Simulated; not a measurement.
**Effect of Mo on a Sn site, symmetric start on CsSnBr3**

Start from a 20-atom supercell of CsSnBr3 in the cubic perovskite structure (space group Pm-3m, No. 221; a = 5.764 Å) at its relaxed geometry.

It is then changed as follows: one Sn atom is replaced by Mo, atoms relaxed at fixed cell.

The values are results of PBEsol, PAW, 420 eV (no SOC), not measurements. k-mesh 3×3×3 (Γ-centred); smearing 0.01 eV (Fermi–Dirac).

```csv
quantity,base,changed,shift
pressure,0.0 GPa,-1.0 GPa,-1.0 GPa
gap of the supercell,0.22 eV,zero,–
total moment of the cell,–,4.0 μB,–
energy gained by relaxation,–,0.50 eV,–
largest displacement of a host atom from its site in the perfect cell,–,0.19 Å,–
mean distance from the defect site to its nearest host atoms,2.88 Å,2.69 Å,-0.19 Å
```

Cost of the whole job for the changed cell (relaxation, final SCF and bands): very roughly 4 core-minutes.

The magnetic state is the one reached from the starting moments; the real material's order can differ, and small cells can't hold many antiferromagnetic ones. The cell is small, so the values are those of an ordered compound at a high defect concentration; dilute-limit values will differ. The mesh was chosen for an insulator and is coarse for the gapless case. The defect started on the symmetric site and kept its symmetry, so it may sit on a saddle. No Hubbard U is applied, and correlation can decide whether such a compound is a metal. Many cubic perovskites are stable only at high temperature; tilts and polar distortions were not tested. The defect cell is spin-polarised and ends with 4.0 μB, a high-spin count for Mo in place of Sn; a low-spin state, common for 4d ions, is not compared here and may lie lower. The zero or small gap of CsSnBr3 can change with the level of theory.
